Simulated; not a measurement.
**Do energy and pressure agree? Two volumes of TiAl (P4mm, 2 atoms in the cell)**

```yaml
crystal:
  lattice:
    - [2.84415, 0.00000, 0.00000]
    - [0.00000, 2.84415, 0.00000]
    - [0.00000, 0.00000, 4.09035]
  atoms:
    - { symbol: Ti, position: [0.00000, 0.00000, 0.01222] }
    - { symbol: Al, position: [0.50000, 0.50000, 0.50000] }
```

Computed with PBE (plane waves, PAW).

Settings: basis.ecutwfc = 1010 eV; kpoints.mp_grid.grid = 12 12 8; hamiltonian.xc = pbe; hamiltonian.pseudopotentials = {kind: paw} (the program's default PAW files); scf.occupations.method = gaussian; scf.occupations.width = 0.1 eV. This cutoff ends a ladder whose last two steps agree within 1 meV/atom.

The second cell is the first with its lattice scaled by 0.98, at the same fractional positions.

The starting cell has typed, rounded lattice constants, without a prior relaxation at this level. Its lattice was rescaled by up to half a per cent. One atom was moved a little off its site on purpose. Spin polarisation is off. The program's pressure includes its estimate of the finite-basis (Pulay) stress.

| cell | volume (Å³/atom) | pressure (GPa) | F less the first cell's (meV/atom) |
|---|---|---|---|
| first | 16.5438 | -1.97 | 0.00 |
| second | 15.5709 | 5.26 | ? |

### Question
Estimate the energy of the second cell from the pressures, and the bulk modulus between the two volumes.

### Answer
With P = −dF/dV, the trapezoid gives ΔF ≈ −(P₁ + P₂)/2 · ΔV = −(1.645 GPa) · (-0.9729 Å³) = 9.99 meV/atom (1 eV/Å³ = 160.22 GPa). The modulus at fixed fractional positions is B = −ΔP/Δln V = 119 GPa, a mean over the interval. P(V) is curved, so the trapezoid lies high by about |ΔV|³·B·(1 + B′)/(12·V̄²) = 1.11 meV/atom for an assumed B′ = 4, which leaves 8.88 meV/atom. The runs gave 8.91 meV/atom, a miss of 0.03 meV/atom. Cases were kept where this miss is small, so the page shows the method and is no test of it.

Left out of this page: 15 runs of the series outside the window shown, repeating another row's setting, or not comparable.

Keys are those of the program.
